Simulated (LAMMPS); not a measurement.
One set-up with several potentials: 320 Si atoms arriving one at a time, 3 ps apart with 0.2 eV each, on 1227 Å² of the (111) face of Si (diamond structure) held at 340 K.

Interatomic potentials used:
- Si.edip: classical MD, pair style edip, file Si.edip (LAMMPS); Justo, Bazant, Kaxiras, Bulatov and Yip, Phys Rev B, 58, 2539 (1998)
- Si.sw: classical MD, pair style sw, file Si.sw (LAMMPS); Stillinger and Weber,  Phys Rev B, 31, 5262, (1985)
- Si.tersoff: classical MD, pair style tersoff, file Si.tersoff (LAMMPS); Tersoff, Phys Rev B, 37, 6991 (1988)
- Si.tersoff.mod: classical MD, pair style tersoff/mod, file Si.tersoff.mod (LAMMPS); Kumagai, Izumi, Hara and Sakai, Comp Mat Sci, 39, 457 (2007)
- Si.tersoff.modc: classical MD, pair style tersoff/mod/c, file Si.tersoff.modc (LAMMPS)
- SiCGe.tersoff-Si(D)-Ge: classical MD, pair style tersoff, file SiCGe.tersoff (SiCGe.tersoff-Si(D)-Ge) (LAMMPS); Tersoff, Phys Rev B, 39, 5566 (1989)
- SiC_1994.tersoff: classical MD, pair style tersoff, file SiC_1994.tersoff (LAMMPS); Tersoff, Phys Rev B, 49, 16349 (1994)
- SiC_Erhart-Albe.tersoff: classical MD, pair style tersoff, file SiC_Erhart-Albe.tersoff (LAMMPS); Erhart and Albe, Phys Rev B, 71, 035211 (2005)

| potential | height | film | roughness | mean coordination inside the film |
|---|---|---|---|---|
| Si.edip | 6.0 Å | disordered | 1.2 Å | 4.34 |
| Si.sw | 6.0 Å | partly crystalline | 1.4 Å | 4.21 |
| Si.tersoff | 6.1 Å | disordered | 1.5 Å | 4.07 |
| Si.tersoff.mod | 6.1 Å | disordered | 1.5 Å | 4.08 |
| Si.tersoff.modc | 6.0 Å | disordered | 1.2 Å | 4.20 |
| SiCGe.tersoff-Si(D)-Ge | 8.0 Å | disordered | 1.8 Å | 3.67 |
| SiC_1994.tersoff | 8.0 Å | disordered | 2.7 Å | 3.61 |
| SiC_Erhart-Albe.tersoff | 6.8 Å | disordered | 2.1 Å | 3.89 |

Caution: growth rates of MD are many orders above those of real deposition.
